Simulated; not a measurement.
**Pressure series in LiOsO3**

The reference is LiOsO$_{3}$ (space group R3c, No. 161; a = 5.0296 Å, c = 13.2190 Å (hexagonal axes); a cell from a computed database, its experimental status unchecked).

Cell and atoms are relaxed at each pressure.

Computed with PBEsol, no spin-orbit coupling.

```csv
case,c/a ratio,lattice parameter a
base,2.628,5.030 Å
pressure −2 GPa,2.625,5.052 Å
pressure −1 GPa,2.626,5.041 Å
pressure 0.3 GPa,2.628,5.027 Å
pressure 0.7 GPa,2.629,5.023 Å
pressure 1.5 GPa,2.631,5.013 Å
pressure 3 GPa,2.634,4.997 Å
pressure 5 GPa,2.638,4.977 Å
pressure 7.5 GPa,(withheld),(withheld)
pressure 10 GPa,2.650,4.928 Å
```

Task: Complete the table.

Result: 
- pressure 7.5 GPa, c/a ratio: 2.644
- pressure 7.5 GPa, lattice parameter a: 4.952 Å

Load acts through the strain it causes; cell and atoms are relaxed under it. No phonon test of stability was made. Competing high-pressure phases were not computed. Starting moments died away, wholly or in part, for the base; another magnetic solution may exist. No Hubbard U is applied, and correlation can decide whether such a compound is a metal. The final runs are not spin-polarised.
